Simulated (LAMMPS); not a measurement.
Size series of Ge (diamond structure), shape film, normal [111], periodic in the plane, with requested thicknesses of 12, 20 and 30 Å in the order of the rows (built from whole atomic layers on nearly the same area, so that the true thicknesses go as the atom counts and the thinnest film is half as thick as the second), heated in steps at 1.8e+12 K/s, fast enough to overshoot.

All values are model results, not measurements: classical MD, pair style tersoff, file SiCGe.tersoff (SiCGe.tersoff-Si(D)-Ge) (LAMMPS). All three temperatures lie far above the measured melting point of bulk Ge.

| atoms | melting temperature |
|---|---|
| 384 | about 2520 K (steps of 36 K) |
| 768 | about 2740 K (steps of 36 K) |
| 1152 | about 2780 K (steps of 36 K) |
